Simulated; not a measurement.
CoP3, response to strain

Start from CoP3 (space group Im-3, No. 204; a = 7.6398 Å; non-magnetic). Axes: x, y, z lie along the cube axes.

Strains are applied to the cell and any free atomic positions relax; under biaxial strain the out-of-plane vector relaxes too.

Level of theory: plane-wave PAW DFT at the PBEsol level (unnamed code 420 eV), without spin-orbit coupling.

Notes on the quantities. energy relative to the base: free energy F; pressure: mean of the normal stresses, compression positive.

| change | energy relative to the base | pressure | volume per atom |
|---|---|---|---|
| base | 0 meV/atom | 0.0 GPa | 13.93 Å³ |
| biaxial strain −3.44 %, plane normal [001], relaxed out of plane | +43 meV/atom | 10.1 GPa | 13.22 Å³ |
| isotropic strain −1.27 % | +11 meV/atom | ___ | 13.41 Å³ |
| isotropic strain +1.93 % | ___ | ___ | 14.76 Å³ |
| tensor shear ε_xz = −0.19 % | +0.1 meV/atom | 0.0 GPa | 13.93 Å³ |

Question: What belongs in the blanks?

Answer: 
- isotropic strain −1.27 %, pressure: 7.0 GPa
- isotropic strain +1.93 %, energy relative to the base: +23 meV/atom
- isotropic strain +1.93 %, pressure: -8.4 GPa

A case with no gap was solved on a k-mesh chosen for an insulator, which is coarse for it. No phonon test of stability was made. Starting moments died away, wholly or in part, for the base; another magnetic solution may exist. All final runs are without spin polarisation.
